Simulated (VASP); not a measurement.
## PbSe: energy against volume

PbSe (rock salt, Fm-3m, 28.371 Å³/atom and stress up to 0.09 GPa in the relaxed cell, cube axes along x, y and z) under an equal strain ε along all three axes. PBEsol in VASP (plane waves, PAW), 480 eV, 10×10×10 Γ-centred mesh, Gaussian smearing 0.05 eV; ions are relaxed, or left where forces stay under 0.02 eV/Å, within the symmetry of each cell.

Here V stands for volume and E for E less E0.

```
volume (Å³/atom)  E less E0 (meV/atom)  pressure (GPa)
----------------  --------------------  --------------
25.893                               ?               ?
26.702                           19.71            3.78
27.113                           11.25            2.77
27.528                            5.18            1.83
27.947                            1.46            0.93
28.371                            0.00            0.09
28.799                            0.70           -0.69
29.231                            3.47           -1.42
29.667                            8.17           -2.10
30.107                           14.73           -2.73
```

The 9 complete rows are fitted with the third-order Birch-Murnaghan form, a cubic in V^(-2/3), E against V. With u = V^(-2/3) - 0.1076, the rows have u = 0.0043363, 0.0032022, 0.0020858, 0.0009867, -0.0000979, -0.0011657, -0.0022169, -0.0032520, -0.0042711. Least squares gives E = 0.056 + 523.0·u + 926396·u² - 234272·u³. Residuals (row less fit): -0.014, 0.028, 0.005, -0.014, -0.014, -0.006, 0.018, 0.010, -0.010; standard error 0.020 (degrees of freedom: 5). Its minimum lies at u = -0.0002822, so V0 = (0.1073178)^(-3/2) = 28.44. There d²E/du² = 1853000 and d³E/du³ = -1406000, so B0 = (4/9) × 28.44^(-7/3) × 1853000 × 0.160218 = 53.4 GPa (the last factor turns the table's units into GPa).

Problem. Predict the withheld E at V = 25.893 from the fit, and compare with the calculation.

Solution. u = 0.0066558, so E = 0.056 + 523.0 × 0.0066558 + 926396 × 0.0066558² - 234272 × 0.0066558³ = 44.507 meV/atom. The calculation gives 44.54 meV/atom, 0.033 meV/atom above the prediction (0.1 % of the range of E in the table). The row lies outside the fitted rows, so this is an extrapolation. From the scatter of the fitted rows alone, a prediction at this place has a standard error of 0.094 meV/atom, so the miss is 0.4 times that.

This level leaves no gap over 0.05 eV at strain -1.50 %. Spin-orbit coupling is left out, which can shift these values for the heavy elements here. Other structures, which can take over under pressure, weren't tried. The same form fitted to the pressure column gives B0' = 4.1. Rows are the converged runs of the series near zero and its far end; series whose fitted rows scatter by over a few per cent of the range, as at a crossing or softening among them, aren't shown in this form.
